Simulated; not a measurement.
Structure of liquid or glassy (it is in mid-quench) Si26O36C8 (periodic cell): The frame is taken from the quench, at a set temperature of 1485 K (mean kinetic temperature of the ramp that ends there 2141 K), run with the CHGNet potential and a short-range wall. O atoms were pushed apart under 1.9 Å during the dynamics, to hinder bonds among them. The volume is set by the preparation, not predicted. It is a model cell: composition and starting density were chosen by hand, and all elements were melted together. Levels lie close to the Fermi energy in this frame, and no moments were tried. The stretch lasted under a few ps.

```
C4O18Si13
1.0
   10.26784     0.00000     0.00000
    0.00000    10.26784     0.00000
    0.00000     0.00000    10.26784
Si O C
26 36 8
Cartesian
  5.47439   6.76950   9.92097
  4.44182   1.99095   4.10025
  5.65304   1.01551   7.64667
  3.02166   5.38543   6.52496
  6.50643   4.48435   8.20863
  5.26476   4.73400   5.30764
  5.35635   7.56258   5.35239
  3.32084   0.66648   9.66050
  1.57981   9.59756   2.63549
  4.88667   6.67905   2.71363
  0.29549   9.14334   0.48824
  9.56136   0.80786   4.20223
 10.22206   2.97698   6.47219
  0.05321   7.13766   6.84316
  6.79624   1.21179   2.76489
  3.29616   8.85922   9.10018
 10.09119   5.25744   4.36012
  2.64358   2.82417   7.50488
  8.66479   8.97720   8.33443
  2.31342   5.26113   4.06854
  7.43963   6.57141   3.46908
  2.41134   9.15707   6.04231
 10.24681   9.58716   6.12772
  5.64482   2.58805   0.10799
  6.13009   8.51164   1.90100
  3.31063   4.91455   0.55349
  4.52667   6.10512   6.31942
 10.08917   4.59616   5.96040
  7.57787   7.77625   2.31981
  9.80569   2.47349   9.12207
  1.43112   2.46456   6.67406
  2.64077   8.84279   7.59384
 10.03204   6.79890   4.95097
  9.83409   1.98002   5.36495
  6.59246   9.95523   2.32868
  9.57180   0.03001   7.65189
  0.84007   0.27693   3.55222
  8.90718   8.89871  10.09736
  1.80919   8.69420  10.12895
  0.16628   4.63491   0.17725
  4.28001   3.58974   4.23892
  0.54680   1.83314   0.56035
  2.29750   1.98915   9.12272
  4.15023   7.59180   9.31422
  4.99501   0.83574   9.50978
  3.16087   6.16471   2.93220
  8.39749   1.17067   3.27356
  6.17787   2.93504   8.71136
  3.77572   8.12226   5.34930
  1.00174   4.54236   3.41051
  8.56815   5.15191   3.65409
  9.30048   7.29156   8.08615
  9.30479   9.50102   4.75414
  6.37209   7.87527   0.12840
  2.95337   0.63274   5.48811
  4.54891   5.89213   0.96389
  0.31104   8.63596   2.01317
  5.76538   5.95143   8.56621
  4.32890   3.48080   0.34412
  6.02718   2.07862   3.73749
  6.69154   2.18247   1.25319
  6.55902   4.46535   6.51514
  1.23738   5.15426   9.98145
  4.20474   2.17156   7.04126
  5.64876   6.18234   4.01359
  0.56220   0.66120   0.72339
  3.08540   4.61604   8.11108
  3.87732   1.43738   5.89668
  9.46252   2.86451   8.14147
  2.41621   4.97238   9.31691
```

All values below come from PBE, scalar-relativistic without spin-orbit coupling (plane waves to 420 eV, PAW). Sampling: the zone centre alone; Fermi-Dirac width 0.1 eV; no spin polarisation. One k-point is coarse where levels lie close to the Fermi energy, as here: forces can move by some tenths of an eV/Å on a denser mesh.

Task: What static pressure (without the ions' kinetic part) does the frame have on this sampling and cutoff?

Result: 2.74 GPa

Task: Give the forces on the atoms.

Result: 
```
atom     Fx     Fy     Fz
----  -----  -----  -----
Si1   -4.96  -1.74  -2.40
Si2   -1.93  -1.31  -0.54
Si3   -0.59   1.04   0.44
Si4   -1.72   0.66   0.04
Si5    2.46   0.78  -1.84
Si6    0.42   0.24   1.16
Si7   -0.67   1.37   2.34
Si8   -1.73   3.76   1.03
Si9    3.32  -3.09  -2.09
Si10  -7.52   0.61  -5.73
Si11  -1.36  -2.15  -2.51
Si12   3.74  -2.37   0.83
Si13  -0.12   3.78  -0.66
Si14   1.82   1.03  -2.70
Si15   4.17   0.19  -4.34
Si16  -5.00  -0.40  -0.24
Si17  -3.11   1.15   2.15
Si18   3.97   2.00   7.33
Si19  -0.87  -0.83   1.78
Si20   2.90   1.39  -0.14
Si21   2.69  -1.20   1.68
Si22   1.17  -0.19  -2.32
Si23   0.83  -2.67   2.77
Si24  -1.10  -1.19  -2.73
Si25   1.07  -2.63  -2.74
Si26  -1.51  -3.22   1.79
O27    1.55  -0.68  -1.68
O28   -0.04  -2.93  -0.46
O29    0.16  -2.03   1.46
O30    0.18  -1.52   3.97
O31   -1.92  -0.85  -2.01
O32    0.30   0.07   0.55
O33    0.57  -0.25   0.34
O34   -2.49  -2.83  -3.62
O35   -1.18   1.46   0.01
O36    0.63  -1.44  -1.81
O37   -4.26   5.92   3.41
O38    3.52   1.05  -0.63
O39   -0.82  -0.32  -1.05
O40    3.76   3.47  -1.77
O41    0.12   3.54   0.87
O42    0.17  -2.63   2.50
O43    2.12  -1.57  -1.53
O44    1.03  -1.39   0.65
O45    2.02   3.19   0.90
O46    0.66   0.29   0.56
O47   -2.78   1.41  -2.39
O48   -0.46  -0.79   2.88
O49   -1.62   2.38  -0.37
O50   -0.81   0.29   0.31
O51   -1.27   1.49  -1.01
O52   -0.90   0.28   0.15
O53   -0.75   2.16   1.23
O54    2.40   3.87   4.08
O55   -1.22  -2.23   1.46
O56    4.48   2.97  -0.26
O57   -0.11  -0.37   0.30
O58    0.81  -1.45   1.05
O59    0.91  -0.23   0.64
O60    0.60   0.89   2.60
O61   -0.05  -1.10   0.96
O62   -1.49  -0.23  -1.23
C63   -3.31  -4.13   1.54
C64    0.59  -2.71  -1.87
C65    4.81  -3.88   4.43
C66    1.27   3.22  -0.37
C67   -1.14  -1.17  -0.80
C68    1.81   0.15  -1.35
C69   -2.95   2.59  -4.50
C70   -1.27   1.03  -0.51
```
(forces in eV/Å)
